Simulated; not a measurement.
Take SrO in the rock salt structure (space group Fm-3m, No. 225) as the base.

```
CELL_PARAMETERS angstrom
      0.00000     2.59746     2.59746
      2.59746     0.00000     2.59746
      2.59746     2.59746     0.00000
ATOMIC_POSITIONS crystal
  Sr 0.00000 0.00000 0.00000
  O  0.50000 0.50000 0.50000
```

Cartesian axes are those of the cell as printed.

The values are results of PBE/PAW, no spin-orbit coupling, not measurements.

It is then changed as follows: tensile biaxial strain of 2.00 % in the plane normal to [001], as in epitaxy on a mismatched substrate; the out-of-plane cell vector and the atoms relax.

Task: How does this affect the energy relative to the base and ratio −ε⊥/ε∥?

Result: The energy goes up by 7.2 meV/atom; the ratio −ε⊥/ε∥ amounts to 0.55.

Whether these cells are dynamically stable was not tested.
